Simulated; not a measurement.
1T (CdI2-type) VI2 was calculated with PBEsol (plane waves, PAW).

Settings: plane-wave cutoff 520 eV, 12×12×6 k mesh (along the axes of the cell as run), Fermi–Dirac smearing 0.01 eV, spin-polarised start, scalar-relativistic PAW data made under PBE.

Equation-of-state points:

```
V (Å³/atom)  E − E_lowest (meV/atom)
-----------  -----------------------
30.224                          1.88
30.854                          0.41
31.483                          0.00
32.113                          0.31
32.743                          1.06
```

Q: What bulk modulus B0 and pressure derivative B′ does a third-order Birch–Murnaghan fit give?

A: V0 = 31.485 Å³/atom, B0 = 9.1 GPa, B′ = 20.3 (fit to the energies at full precision).

Shape and atoms are relaxed at each volume.

Note: the magnetic order was assumed to be ferromagnetic, not searched for or taken from measurement (VI2 orders antiferromagnetically at low temperature); the cell comes from a level without a dispersion term, which matters for the spacing of layers, chains or molecules; the relaxation could not lower the start's symmetry, so the cell can be a saddle point above a distorted one; the cell has widely spaced layers and the level no dispersion term, so their spacing and the moduli can rest on weak binding.

Spin–orbit coupling is not included.

Computed values are for the static lattice.

The result took around 16 core-minutes (rough).
